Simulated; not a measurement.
Starting structure for Ni on the (0001) surface of wurtzite GaN (2x2 N adatom at H3; a constructed slab, bottom: 3 H on 4 bottom sites), one in a cell of 36 Å², started at the site 'hollow N-N-N over Ga at depth 1.8 Å'.

Host crystal: wurtzite GaN, with a band gap (PBE, scalar-relativistic without spin-orbit coupling).

```yaml
crystal:
  lattice:
    - [6.43695, 0.00000, 0.00000]
    - [-3.21848, 5.57456, 0.00000]
    - [0.00000, 0.00000, 32.50000]
  atoms:
    - { symbol: N, position: [0.33363, 0.16637, 0.33318] }
    - { symbol: N, position: [0.83274, 0.16638, 0.33321] }
    - { symbol: N, position: [0.33362, 0.66726, 0.33321] }
    - { symbol: N, position: [0.83335, 0.66665, 0.33094] }
    - { symbol: Ga, position: [0.16669, 0.33331, 0.35248] }
    - { symbol: Ga, position: [0.67403, 0.34816, 0.35132] }
    - { symbol: Ga, position: [0.15184, 0.82597, 0.35132] }
    - { symbol: Ga, position: [0.67410, 0.82590, 0.35124] }
    - { symbol: N, position: [0.16667, 0.33333, 0.41225] }
    - { symbol: N, position: [0.66667, 0.33333, 0.41225] }
    - { symbol: N, position: [0.16667, 0.83333, 0.41225] }
    - { symbol: N, position: [0.66667, 0.83333, 0.41225] }
    - { symbol: Ga, position: [0.33333, 0.16667, 0.43213] }
    - { symbol: Ga, position: [0.83333, 0.16667, 0.43213] }
    - { symbol: Ga, position: [0.33333, 0.66667, 0.43213] }
    - { symbol: Ga, position: [0.83333, 0.66667, 0.43213] }
    - { symbol: N, position: [0.33312, 0.16688, 0.49233] }
    - { symbol: N, position: [0.83456, 0.16848, 0.49280] }
    - { symbol: N, position: [0.33152, 0.66544, 0.49280] }
    - { symbol: N, position: [0.83413, 0.66587, 0.49286] }
    - { symbol: Ga, position: [0.16833, 0.33167, 0.51330] }
    - { symbol: Ga, position: [0.66339, 0.33175, 0.51312] }
    - { symbol: Ga, position: [0.16825, 0.83661, 0.51312] }
    - { symbol: Ga, position: [0.66669, 0.83331, 0.51197] }
    - { symbol: N, position: [0.16996, 0.33004, 0.57403] }
    - { symbol: N, position: [0.65995, 0.32997, 0.57393] }
    - { symbol: N, position: [0.17003, 0.84005, 0.57393] }
    - { symbol: N, position: [0.66659, 0.83341, 0.57190] }
    - { symbol: Ga, position: [0.33334, 0.16666, 0.59999] }
    - { symbol: Ga, position: [0.83436, 0.16897, 0.59168] }
    - { symbol: Ga, position: [0.33103, 0.66564, 0.59168] }
    - { symbol: Ga, position: [0.83445, 0.66555, 0.59162] }
    - { symbol: N, position: [0.33330, 0.16670, 0.66634] }
    - { symbol: N, position: [0.83112, 0.16239, 0.65147] }
    - { symbol: N, position: [0.33761, 0.66888, 0.65147] }
    - { symbol: N, position: [0.83120, 0.66880, 0.65142] }
    - { symbol: Ga, position: [0.14780, 0.35220, 0.67976] }
    - { symbol: Ga, position: [0.70424, 0.35218, 0.67976] }
    - { symbol: Ga, position: [0.14782, 0.79576, 0.67976] }
    - { symbol: Ga, position: [0.66668, 0.83332, 0.66007] }
    - { symbol: H, position: [0.33200, 0.16800, 0.30162] }
    - { symbol: H, position: [0.83602, 0.16807, 0.30164] }
    - { symbol: H, position: [0.33193, 0.66398, 0.30164] }
    - { symbol: N, position: [0.99993, 0.50007, 0.71480] }
    - { symbol: Ni, position: [0.66660, 0.83340, 0.73757] }
```

All values below come from PBE (plane waves to 420 eV, PAW).

Model: 45-atom slab, 13.4 Å thick at the start with caps and adatoms under the adsorbate (thin: gaps and levels are the slab's own), 4x4x1 mesh, Fermi-Dirac 0.01 eV, dipole correction, 23 atoms held, the rest relaxed; symmetry of the start imposed; spin-polarised, no spin-orbit, no U, no dispersion correction. Held atoms (counted from 1): 1, 2, 3, 4, 5, 6, 7, 8, 9, 10, 11, 12, 13, 14, 15, 16, 17, 18, 19, 20, 41, 42, 43.

**Question.** Which atoms move most when this structure relaxes, how far, and what energy is gained?

**Answer.** the energy falls by 2.65 eV; the adsorbate broke or entered a bond of the host. The run ends with a moment of 0.0 μB a cell. At the end it is bonded to Ga + N. In PBE this state lies 0.08 eV over the lowest of the starts that converged ('over Ga at depth 1.1 Å', where the adsorbate broke or entered a bond of the host). Moves over a fifth of the largest (Å, atoms counted from 1):

```json
[
 {"atom": "Ni45", "Δx": "1.03", "Δy": "-0.60", "Δz": "0.11"},
 {"atom": "N44", "Δx": "-0.78", "Δy": "0.45", "Δz": "0.27"},
 {"atom": "Ga40", "Δx": "0.06", "Δy": "-0.03", "Δz": "0.56"},
 {"atom": "Ga37", "Δx": "0.20", "Δy": "-0.12", "Δz": "-0.41"}
]
```

Path of the relaxation:

```json
[
 {"step": "1", "E − E_final (eV)": "2.654"},
 {"step": "4", "E − E_final (eV)": "2.059"},
 {"step": "6", "E − E_final (eV)": "2.031"},
 {"step": "9", "E − E_final (eV)": "1.835"},
 {"step": "12", "E − E_final (eV)": "0.686"},
 {"step": "16", "E − E_final (eV)": "0.147"},
 {"step": "19", "E − E_final (eV)": "0.003"},
 {"step": "22", "E − E_final (eV)": "0.000"}
]
```
